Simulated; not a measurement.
# A computed series for AlAs: element substitutions

Take AlAs in the zinc blende structure (space group F-43m, No. 216; a = 5.678 Å) as the base.

Each row replaces one element on all its sites; cell and atoms are relaxed.

Levels (PAW): r2SCAN (500 eV, no SOC); HSE06 (420 eV, no spin-orbit coupling).

Band gaps by level, all at the geometries relaxed with r2SCAN:

| case | r2SCAN | HSE06 |
|---|---|---|
| base | 1.82 eV | 2.09 eV |
| Al → Ga | 0.96 eV | (withheld) |
| Al → In | 0.08 eV | (withheld) |

Problem. Some entries are withheld; estimate them.

Solution. 
- Al → Ga, HSE06: 1.36 eV
- Al → In, HSE06: 0.36 eV

Single points use the geometry relaxed with r2SCAN. HSE06 gaps are upper bounds (no full band path). Stability against distortions was not tested. A zero or small gap of InAs can be the functional's error rather than a property of the material.
